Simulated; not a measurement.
# Report: zincblende GaN (F-43m), uniaxial stress along [110]

Cell and atoms are relaxed with PBEsol to each stress (compression positive); bands and masses by r2SCAN with spin-orbit coupling, rigid bands (plane waves, PAW). Strains are changes of length against the unloaded cell.

Space group F-43m (No. 216); a = b = c = 4.498 Å, α = β = γ = 90.00°

```csv
atom,site,symmetry,x,y,z
Ga,4a,-43m,0.0000,0.0000,0.0000
N,4d,-43m,0.7500,0.7500,0.7500
```
(The calculation used a cell of 2 atoms; values per cell refer to that cell.)

| stress (GPa) | strain [110] (%) | strain [1−10] (%) | strain [00−1] (%) | gap (eV) | mean mₑ* |
|---|---|---|---|---|---|
| -20.00 | 8.97 | 0.92 | -5.78 | 1.567 | 0.157 |
| -12.00 | 4.82 | 0.45 | -2.98 | 1.837 | 0.170 |
| -4.00 | 1.48 | 0.12 | -0.88 | 2.067 | 0.179 |
| 0 | 0 | 0 | 0 | 2.166 | 0.182 |
| 4.00 | -1.39 | -0.11 | 0.80 | 2.142 | 0.185 |
| 12.00 | -3.95 | -0.27 | 2.22 | 2.052 | 0.189 |

[110] is the direction of the load. Masses are conductivity masses at 300 K in electron masses, harmonic means over x, y and z.

Task: From the two loads next to zero, find the Young modulus and the ratio of transverse to axial strain, taking [1−10].

Result: Between -4.00 and 4.00 GPa the strain along [110] changes by -2.87 % and that along [1−10] by -0.23 %. The modulus is 8.00/0.0287 = 280 GPa and the ratio of the strains 0.08, so Poisson's ratio, its negative, is -0.08 (PBEsol, atoms relaxed): the crystal widens along [1−10] when pulled along [110].

Task: Is the response still linear at the largest tension?

Result: The modulus predicts 7.18 % at -20.00 GPa; the table has 8.97 %, so the crystal is softer there.

Task: How fast does the gap move on either side of zero load?

Result: Under tension, (2.067 − 2.166) eV over -4.00 GPa = 25 meV/GPa, or about -6.7 eV per unit strain; under compression, (2.052 − 2.166) eV over 12.00 GPa = -9.5 meV/GPa, or about 2.9 eV per unit strain. The two slopes part by 34 meV/GPa; gaps are resolved to about 0.01 eV, which allows 3 meV/GPa, so they differ, even in sign: the gap has a turning point near zero load.

Masses are those of dilute carriers in rigid bands with one relaxation time, without polarons. Third decimals of gaps are kept for the arithmetic. Every relaxation keeps the zincblende phase (space group Imm2 under this load), so a transition, a distortion that breaks the symmetry or fracture can't show.

GaN (F-43m) is not the form stable at room temperature and pressure; it is a metastable, high-pressure, high- or low-temperature or hypothetical form.
